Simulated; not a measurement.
A structure of (Li,Ag)NbO3 alloy cell AgLi7Nb8O24 (LiNbO3 type start) off equilibrium:

```xyz
40
Lattice="0.0000 -6.0854 -4.7222 -5.2701 3.0427 -4.7222 5.2701 3.0427 -4.7222" Properties=species:S:1:pos:R:3 pbc="T T T"
Li    -2.6261    -1.4899    -8.7121
Li     2.6578    -1.5448    -8.7121
Li     0.0000     3.0427    -8.7098
Li    -0.0317    -0.0080    -3.9899
Li     2.6390     1.5469    -6.3486
Li    -2.6148     1.5052    -6.3486
Ag     0.0000    -3.0427    -5.9814
Li    -0.0241    -0.0094   -11.0708
Nb     2.5649     1.5571    -9.4262
Nb    -2.5690     1.5642    -9.4262
Nb     0.0000    -3.0427    -9.4376
Nb     0.0041    -0.0786   -14.1484
Nb    -2.6298    -1.5385   -11.8016
Nb     2.6176    -1.5173   -11.8015
Nb     0.0000     3.0427   -11.8446
Nb     0.0123     0.0131    -7.0793
O      2.2154    -3.1357    -5.5566
O      1.9950    -0.0024   -10.3612
O      4.6175     1.4351    -5.6229
O     -0.6223     1.4984    -5.6172
O     -1.0262    -1.7317   -10.3394
O     -1.1883    -4.9148    -5.5566
O     -3.7010    -0.1524    -5.6229
O      1.6354    -0.2051    -5.6390
O     -3.6304     3.2503    -5.6390
O      1.6485     3.2759    -5.6172
O     -0.9166     1.7600   -10.3452
O     -1.0271    -1.0776    -5.5566
O      0.9957     1.7151    -3.2825
O      0.9181     4.7768    -7.9635
O      3.5981     0.2334    -8.0118
O     -1.6567     0.2495    -7.9512
O     -1.9608     2.9707    -7.9635
O     -2.0228    -0.0381    -3.2290
O     -4.6362    -1.5646    -8.0118
O      0.6519    -1.5166    -8.0047
O      3.6794    -3.2541    -7.9512
O     -1.6476    -3.2412    -8.0047
O      1.0381    -1.7114    -3.2896
O      1.0427     1.3805    -7.9635
```

All values below come from PBE (plane waves to 420 eV, PAW). Scalar-relativistic, without spin–orbit coupling; the runs are not spin-polarised. Its k-point mesh 3×3×3, Fermi–Dirac width 0.01 eV.

### Question
What forces act on the atoms (eV/Å, in the order given), and what is the pressure?

### Answer
| atom | Fx | Fy | Fz |
|---|---|---|---|
| Li1 | 0.019 | -0.007 | -0.023 |
| Li2 | -0.016 | -0.012 | -0.023 |
| Li3 | 0.000 | 0.000 | 0.006 |
| Li4 | -0.003 | 0.020 | -0.023 |
| Li5 | -0.003 | 0.027 | 0.001 |
| Li6 | 0.025 | -0.011 | 0.001 |
| Ag7 | 0.000 | 0.000 | 0.220 |
| Li8 | -0.022 | -0.016 | 0.001 |
| Nb9 | 0.059 | 0.042 | -0.326 |
| Nb10 | 0.007 | -0.072 | -0.326 |
| Nb11 | 0.000 | 0.000 | -0.352 |
| Nb12 | -0.066 | 0.030 | -0.326 |
| Nb13 | 0.030 | 0.029 | -0.270 |
| Nb14 | 0.010 | -0.040 | -0.270 |
| Nb15 | 0.000 | 0.000 | -0.375 |
| Nb16 | -0.040 | 0.011 | -0.270 |
| O17 | 0.158 | 0.432 | 0.139 |
| O18 | 0.170 | 0.314 | 0.124 |
| O19 | 0.244 | 0.358 | 0.107 |
| O20 | 0.248 | 0.415 | 0.082 |
| O21 | 0.235 | -0.422 | 0.082 |
| O22 | 0.295 | -0.353 | 0.139 |
| O23 | 0.188 | -0.390 | 0.107 |
| O24 | 0.187 | -0.304 | 0.124 |
| O25 | -0.357 | -0.009 | 0.124 |
| O26 | -0.483 | 0.007 | 0.082 |
| O27 | -0.432 | 0.032 | 0.107 |
| O28 | -0.454 | -0.079 | 0.139 |
| O29 | 0.439 | -0.053 | -0.027 |
| O30 | 0.394 | 0.032 | 0.036 |
| O31 | 0.443 | 0.007 | 0.194 |
| O32 | 0.458 | 0.024 | 0.128 |
| O33 | -0.225 | 0.325 | 0.036 |
| O34 | -0.250 | 0.385 | 0.128 |
| O35 | -0.228 | 0.380 | 0.194 |
| O36 | -0.174 | 0.407 | -0.027 |
| O37 | -0.208 | -0.409 | 0.128 |
| O38 | -0.265 | -0.354 | -0.027 |
| O39 | -0.216 | -0.387 | 0.194 |
| O40 | -0.169 | -0.357 | 0.036 |

Pressure: -3.98 GPa.
